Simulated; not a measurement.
# BaBrF (P4/nmm, No. 129, 6 atoms in the cell; start COD 9011174)

The numbers are results of PBE0 (PAW), not measurements.

Settings: plane-wave cutoff 460 eV, 6×6×4 k mesh (along the axes of the cell as run), Fermi–Dirac smearing 0.01 eV, scalar-relativistic PAW data made under PBE.

Cell (measured lattice):

```yaml
crystal:
  lattice:
    - [4.50800, 0.00000, 0.00000]
    - [0.00000, 4.50800, 0.00000]
    - [0.00000, 0.00000, 7.44100]
  atoms:
    - { symbol: Ba, position: [0.50000, 0.00000, 0.19110] }
    - { symbol: Ba, position: [0.00000, 0.50000, 0.80890] }
    - { symbol: Br, position: [0.50000, 0.00000, 0.64970] }
    - { symbol: Br, position: [0.00000, 0.50000, 0.35030] }
    - { symbol: F, position: [0.00000, 0.00000, 0.00000] }
    - { symbol: F, position: [0.50000, 0.50000, 0.00000] }
```

```
Item                           Result
--------  ---------------------------
band gap  6.78 eV (on the SCF k mesh)
```

Note: the file's cell can be that of a phase stable at another temperature; cell and atoms aren't relaxed at this level (largest force component 0.02 eV/Å, pressure 0.6 GPa).

Spin–orbit coupling is not included.

Cost on a shared machine: around 5 core-minutes (rough).
